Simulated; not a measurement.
Structure of molten La$_{6}$Nb$_{12}$O$_{39}$ (periodic cell): The frame is taken from the liquid, at a set temperature of 2600 K (mean kinetic temperature of the stretch 2858 K), run with the CHGNet potential and a short-range wall. O atoms were pushed apart under 1.9 Å during the dynamics, to hinder bonds among them. The volume is set by the preparation, not predicted. It is a model cell: composition and starting density were chosen by hand, and all elements were melted together. The stretch lasted under a few ps.

```yaml
crystal:
  lattice:
    - [9.31715, 0.00000, 0.00000]
    - [0.00000, 9.31715, 0.00000]
    - [0.00000, 0.00000, 9.31715]
  atoms:
    - { symbol: La, position: [0.64986, 0.98006, 0.80359] }
    - { symbol: La, position: [0.06615, 0.63609, 0.57258] }
    - { symbol: La, position: [0.85776, 0.02901, 0.51391] }
    - { symbol: La, position: [0.90726, 0.08640, 0.08313] }
    - { symbol: La, position: [0.68918, 0.50910, 0.37237] }
    - { symbol: La, position: [0.17832, 0.00578, 0.68631] }
    - { symbol: Nb, position: [0.46872, 0.20221, 0.59512] }
    - { symbol: Nb, position: [0.54099, 0.56014, 0.95452] }
    - { symbol: Nb, position: [0.51504, 0.25067, 0.23282] }
    - { symbol: Nb, position: [0.50591, 0.75141, 0.57688] }
    - { symbol: Nb, position: [0.22794, 0.69662, 0.87656] }
    - { symbol: Nb, position: [0.01865, 0.48388, 0.97988] }
    - { symbol: Nb, position: [0.32352, 0.10870, 0.97289] }
    - { symbol: Nb, position: [0.57815, 0.88124, 0.20130] }
    - { symbol: Nb, position: [0.27524, 0.97361, 0.34195] }
    - { symbol: Nb, position: [0.02892, 0.71950, 0.20925] }
    - { symbol: Nb, position: [0.84673, 0.31466, 0.72634] }
    - { symbol: Nb, position: [0.12230, 0.27622, 0.31945] }
    - { symbol: O, position: [0.08628, 0.36759, 0.12916] }
    - { symbol: O, position: [0.19854, 0.61856, 0.10311] }
    - { symbol: O, position: [0.70556, 0.80836, 0.61686] }
    - { symbol: O, position: [0.37558, 0.00734, 0.53388] }
    - { symbol: O, position: [0.70552, 0.45959, 0.89866] }
    - { symbol: O, position: [0.13610, 0.07949, 0.42293] }
    - { symbol: O, position: [0.18956, 0.10359, 0.13564] }
    - { symbol: O, position: [0.37271, 0.94473, 0.13411] }
    - { symbol: O, position: [0.91545, 0.23761, 0.32933] }
    - { symbol: O, position: [0.02034, 0.90072, 0.12832] }
    - { symbol: O, position: [0.19589, 0.42969, 0.41492] }
    - { symbol: O, position: [0.99417, 0.86938, 0.65826] }
    - { symbol: O, position: [0.76500, 0.44768, 0.60306] }
    - { symbol: O, position: [0.33541, 0.18700, 0.33092] }
    - { symbol: O, position: [0.14025, 0.13120, 0.88395] }
    - { symbol: O, position: [0.76317, 0.92477, 0.22393] }
    - { symbol: O, position: [0.87990, 0.56822, 0.09409] }
    - { symbol: O, position: [0.93341, 0.61076, 0.37123] }
    - { symbol: O, position: [0.50750, 0.52414, 0.13728] }
    - { symbol: O, position: [0.93901, 0.30995, 0.92676] }
    - { symbol: O, position: [0.03687, 0.44669, 0.70552] }
    - { symbol: O, position: [0.57324, 0.78575, 0.98695] }
    - { symbol: O, position: [0.49128, 0.57508, 0.55485] }
    - { symbol: O, position: [0.71579, 0.30174, 0.26415] }
    - { symbol: O, position: [0.26212, 0.73734, 0.64970] }
    - { symbol: O, position: [0.34145, 0.30930, 0.67508] }
    - { symbol: O, position: [0.55533, 0.74135, 0.79615] }
    - { symbol: O, position: [0.17306, 0.78680, 0.36187] }
    - { symbol: O, position: [0.93969, 0.14789, 0.64896] }
    - { symbol: O, position: [0.66541, 0.04809, 0.02499] }
    - { symbol: O, position: [0.52690, 0.77545, 0.36254] }
    - { symbol: O, position: [0.04041, 0.65116, 0.82825] }
    - { symbol: O, position: [0.24976, 0.90384, 0.90368] }
    - { symbol: O, position: [0.54499, 0.03392, 0.33432] }
    - { symbol: O, position: [0.35856, 0.53678, 0.86886] }
    - { symbol: O, position: [0.45245, 0.08708, 0.81075] }
    - { symbol: O, position: [0.67453, 0.17738, 0.61277] }
    - { symbol: O, position: [0.52672, 0.34902, 0.43657] }
    - { symbol: O, position: [0.46764, 0.25720, 0.03043] }
```

Computed with PBE, scalar-relativistic without spin-orbit coupling (plane waves to 420 eV, PAW). Sampling: the zone centre alone; Fermi-Dirac width 0.1 eV; no spin polarisation.

What static pressure (without the ions' kinetic part) does the frame have on this sampling and cutoff?

6.17 GPa

Predict the force on each atom.


| atom | Fx | Fy | Fz |
|---|---|---|---|
| La1 | 2.16 | -3.39 | 1.68 |
| La2 | -1.33 | -0.58 | -1.56 |
| La3 | -3.54 | -6.28 | -7.98 |
| La4 | -1.13 | 3.64 | 0.26 |
| La5 | 1.16 | 1.81 | -0.08 |
| La6 | -1.08 | -0.29 | -0.12 |
| Nb7 | -1.26 | 0.84 | -3.91 |
| Nb8 | 3.39 | 2.27 | -2.08 |
| Nb9 | 3.27 | -1.30 | 1.41 |
| Nb10 | -0.27 | 2.96 | 2.97 |
| Nb11 | 2.64 | 2.59 | -0.38 |
| Nb12 | -0.86 | -0.95 | 0.63 |
| Nb13 | -3.27 | -1.90 | 2.49 |
| Nb14 | 0.24 | -0.02 | -3.36 |
| Nb15 | 3.40 | -0.78 | -3.64 |
| Nb16 | 1.20 | -2.30 | 0.79 |
| Nb17 | 0.87 | 5.81 | -0.60 |
| Nb18 | -0.12 | 2.40 | -1.53 |
| O19 | 1.12 | -0.20 | 0.84 |
| O20 | -2.99 | 1.88 | -1.65 |
| O21 | -0.91 | 0.71 | -2.50 |
| O22 | 1.00 | -0.73 | 0.08 |
| O23 | -1.24 | -0.51 | -1.00 |
| O24 | -3.18 | -0.10 | 1.29 |
| O25 | -1.01 | 1.00 | 2.41 |
| O26 | 1.11 | 0.20 | 1.28 |
| O27 | 4.11 | -1.27 | 1.21 |
| O28 | 1.00 | -4.08 | 0.75 |
| O29 | -1.68 | -1.33 | -0.47 |
| O30 | -0.57 | 0.48 | -0.92 |
| O31 | 1.24 | -1.28 | 1.14 |
| O32 | 0.63 | 2.04 | 0.06 |
| O33 | 1.85 | 1.92 | 0.58 |
| O34 | 2.36 | -1.33 | 1.53 |
| O35 | 1.46 | 1.60 | -0.01 |
| O36 | 0.02 | 2.00 | -2.57 |
| O37 | 0.28 | -0.86 | 2.69 |
| O38 | -2.21 | -1.38 | -1.51 |
| O39 | -2.73 | -4.38 | 1.63 |
| O40 | 0.28 | -0.52 | 5.94 |
| O41 | 0.30 | -2.89 | -0.27 |
| O42 | -4.26 | -0.72 | -2.76 |
| O43 | 2.51 | 0.94 | 2.44 |
| O44 | 0.12 | -0.17 | 0.31 |
| O45 | -2.04 | -1.36 | -4.17 |
| O46 | -0.11 | 0.97 | -1.10 |
| O47 | 3.52 | 5.13 | 5.84 |
| O48 | 0.22 | 0.92 | 0.03 |
| O49 | -0.36 | -1.56 | 0.06 |
| O50 | 0.95 | 1.15 | 2.97 |
| O51 | 0.31 | -3.18 | 0.12 |
| O52 | -0.61 | 3.39 | -0.86 |
| O53 | -1.59 | 0.04 | -0.15 |
| O54 | -1.65 | 1.03 | -2.23 |
| O55 | 0.39 | 0.32 | 2.42 |
| O56 | -1.80 | -2.42 | 0.11 |
| O57 | -1.33 | 0.05 | 1.44 |
(forces in eV/Å)
